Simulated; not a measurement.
**Which guests favour which phase of HfO2**

Cells of 16 cation and 32 anion sites of HfO2, atoms and cell relaxed at PBE from the phase named, static lattice at 0 K. Energies are per cation site over the monoclinic cell of the same make-up. Metal guests replace cations. N or F replaces O. Two guests sit on neighbouring sites. A vacancy empties an O site next to the guests. Where both kinds of O site were run, the lower is taken. These are ordered model cells; other placings weren't searched. A dash marks a start that left its phase or has no converged run in. A relaxation keeps the symmetry of its start, so cells that end above P1 had no distortion open that lowers it, and may be saddles; none was kicked.

Plane-wave PAW runs of the program, PBE at 420 eV, without spin–orbit coupling or a Hubbard term. No spin polarisation.

```json
[
 {"cell": "undoped", "polar orthorhombic (meV)": "+80", "antipolar orthorhombic (meV)": "+70", "tetragonal (meV)": "+160"},
 {"cell": "with two Y and one O vacancy", "polar orthorhombic (meV)": "+73", "antipolar orthorhombic (meV)": "+54", "tetragonal (meV)": "+90"},
 {"cell": "with one Y and one F", "polar orthorhombic (meV)": "+75", "antipolar orthorhombic (meV)": "+64", "tetragonal (meV)": "–"},
 {"cell": "with one Al and one Ta", "polar orthorhombic (meV)": "+77", "antipolar orthorhombic (meV)": "+91", "tetragonal (meV)": "–"},
 {"cell": "with one Sn", "polar orthorhombic (meV)": "+75", "antipolar orthorhombic (meV)": "+68", "tetragonal (meV)": "+150"},
 {"cell": "with one Y and one Nb", "polar orthorhombic (meV)": "+72", "antipolar orthorhombic (meV)": "+66", "tetragonal (meV)": "+126"},
 {"cell": "with two N and one O vacancy", "polar orthorhombic (meV)": "–", "antipolar orthorhombic (meV)": "+31", "tetragonal (meV)": "–"},
 {"cell": "with one O vacancy", "polar orthorhombic (meV)": "+71", "antipolar orthorhombic (meV)": "+56", "tetragonal (meV)": "+147"}
]
```

Undoped, the polar phase lies +80 meV from the monoclinic one. Among the cells with guests or a vacancy it is lowest with one O vacancy (+71 meV) and highest with one Al and one Ta (+77 meV); each of these two has a neighbour in the order within 3 meV, and no finer mesh was run to part them.
